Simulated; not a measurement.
**(AlP)3/(MgS)1 wurtzite (11-20) superlattice on MgS (AlP and MgS held in this type, which need not be the stable form)**

A (11-20) superlattice of 3 layers of AlP and 1 of MgS (both in the wurtzite type), in-plane lattice that of MgS; the cell holds Al6P6Mg2S2 (AlP and MgS held in this type, which need not be the stable form).

Computed with PBE (plane waves to 420 eV, PAW). Spin–orbit coupling is left out; PBE gaps are too small against experiment. Its k-point mesh 4×4×3, Fermi–Dirac width 0.01 eV.

```
Property                                                                                          Value
----------------------------------------------------------------------  -------------------------------
period                                                                                           7.75 Å
in-plane lattice vector                                                                         7.023 Å
strain of bulk AlP held on this lattice, in plane and along the normal  +4.29 and +1.74 %, then -1.77 %
PBE gap of the superlattice over the mesh and listed points off it                              2.02 eV
```

```yaml
crystal:
  lattice:
    - [7.02254, 0.00000, 0.00000]
    - [0.00000, 6.49278, 0.00000]
    - [0.00000, 0.00000, 7.74571]
  atoms:
    - { symbol: Al, position: [0.99207, 0.00131, 0.00829] }
    - { symbol: P, position: [0.99037, 0.36783, 0.00268] }
    - { symbol: Al, position: [0.67459, 0.50131, 0.00829] }
    - { symbol: P, position: [0.67630, 0.86783, 0.00268] }
    - { symbol: Al, position: [0.50768, 0.99189, 0.24653] }
    - { symbol: P, position: [0.48820, 0.36721, 0.24653] }
    - { symbol: Al, position: [0.15899, 0.49189, 0.24653] }
    - { symbol: P, position: [0.17847, 0.86721, 0.24653] }
    - { symbol: Al, position: [0.99207, 0.00131, 0.48477] }
    - { symbol: P, position: [0.99037, 0.36783, 0.49039] }
    - { symbol: Al, position: [0.67459, 0.50131, 0.48477] }
    - { symbol: P, position: [0.67630, 0.86783, 0.49039] }
    - { symbol: Mg, position: [0.50139, 0.00815, 0.74653] }
    - { symbol: S, position: [0.51574, 0.39847, 0.74653] }
    - { symbol: Mg, position: [0.16527, 0.50815, 0.74653] }
    - { symbol: S, position: [0.15092, 0.89847, 0.74653] }
```
